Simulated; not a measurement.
## CuAu: pressure series

The parent structure is CuAu (space group P4/mmm, No. 123).

```xyz
2
Lattice="2.8226 0.0000 0.0000 0.0000 2.8226 0.0000 0.0000 0.0000 3.5689" Properties=species:S:1:pos:R:3 pbc="T T T"
Cu     0.0000     0.0000     0.0000
Au     1.4113     1.4113     1.7845
```

Cell and atoms are relaxed at each pressure.

Computed with PBEsol (plane waves to 420 eV, PAW, spin-orbit coupling left out).

Candidates:
(a) pressure 4.5 GPa
(b) pressure 15 GPa
(c) pressure 22.5 GPa
(d) pressure −2 GPa
(e) pressure 0.9 GPa

Base values:

The c/a ratio is 1.264.

Order them by c/a ratio, highest first.

(d) pressure −2 GPa (1.268), (e) pressure 0.9 GPa (1.263), (a) pressure 4.5 GPa (1.256), (b) pressure 15 GPa (1.236), (c) pressure 22.5 GPa (1.227)

Load acts through the strain it causes; cell and atoms are relaxed under it. Stability against distortions was not tested. Competing high-pressure phases were not computed. All final runs are without spin polarisation.

The program is a first-principles code.
